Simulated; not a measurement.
Surface energy of the (11-22) surface of WC-type WN in its 1x1 cell (cut with top plane N + W, bottom plane N + W), outermost plane spacing 1.02 Å in the ideal cut, worked from total energies, which count from the potentials' own zero.

The numbers are results of PBE (plane waves to 420 eV, PAW), not measurements.

Model: 22-atom slab, N11W11, 10.2 Å thick at the start (thin: gaps and levels are the slab's own), 9x8x1 mesh, Fermi-Dirac 0.1 eV, dipole correction, all atoms relaxed; held to the start's symmetry, so lower structures may exist; no spin, no spin-orbit, no U.

```csv
quantity,value
"slab, N11W11",-118454.8051 eV
"bulk cell, NW, on the slab's in-plane mesh",-10768.9737 eV
area of one face,20.271 Å²
```

**Question.** What surface energy follows, as the mean over the slab's two faces?

**Answer.** the slab holds N = 11 bulk cells, so E(slab) − N·E(bulk) = 3.906 eV. Divided by 2A = 40.54 Å² this is 96.3 meV/Å², and with 1 eV/Å² = 16.02 J/m², γ = 1.54 J/m².
